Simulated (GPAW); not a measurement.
A short convergence ladder for FeAl (P4mm, 2 atoms in the cell)

```
CELL_PARAMETERS angstrom
      2.91873     0.00000     0.00000
      0.00000     2.91873     0.00000
      0.00000     0.00000     2.91873
ATOMIC_POSITIONS crystal
  Al 0.50000 0.50000 0.51713
  Fe 0.00000 0.00000 0.00000
```

Base method: LDA (Perdew-Wang 92), GPAW PAW datasets LDA (gpaw-data 1.0.1) (plane waves; GPAW 25.7.0).

Base settings: mode = pw; ecut = 800 eV; xc = LDA; kpts = 4 4 4; mesh shift (steps) = 0 0 0; occupations.name = fermi-dirac; occupations.width = 0.1 eV; nbands = -6; convergence.density = 1e-05 e/electron; symmetry.symmorphic = false.

Core times come from one kind of shared machine, to one figure; runs under 30 s give none.

**The relaxed cell against the cutoff**

On FeAl (Pm-3m, 2 atoms in the cell): atoms on their sites.

In this ladder: optimizer = BFGS; fmax = 0.05 eV/Å.

The mesh stays at the base's, so the ladder's end is converged at best in this setting alone.

Only quantities that move along the ladder and can be compared are tabulated.

| ecut | relaxed volume (Å³/atom) | relaxation steps | core time / last (rough) |
|---|---|---|---|
| 400 eV | 10.976 | 3 | – |
| 480 eV | 11.077 | 3 | – |
| 560 eV | 11.128 | 3 | – |
| 680 eV | 11.108 | 3 | – |
| 800 eV | 11.114 | 3 | – |
| 960 eV | 11.130 | 3 | 0.4 |
| 1200 eV | 11.133 | 3 | 0.7 |
| 1600 eV | 11.134 | 3 | 1 |

Coarsest ecut that holds the relaxed volume within 0.011 Å³/atom of the last step, with all finer ones: 960 eV, at about 0.4 of the last step's time; the step before is off by 0.020 Å³/atom.

At the lowest cutoff the cell relaxes to a volume 1.4 % smaller than at the highest.

On the base run: the starting cell has typed, rounded lattice constants, without a prior relaxation at this level. Its lattice was rescaled by up to half a per cent. One atom was moved a little off its site on purpose. Spin polarisation is off. Without a gap this mesh is coarse (it stands for a supercell whose shortest vector is 12 Å).
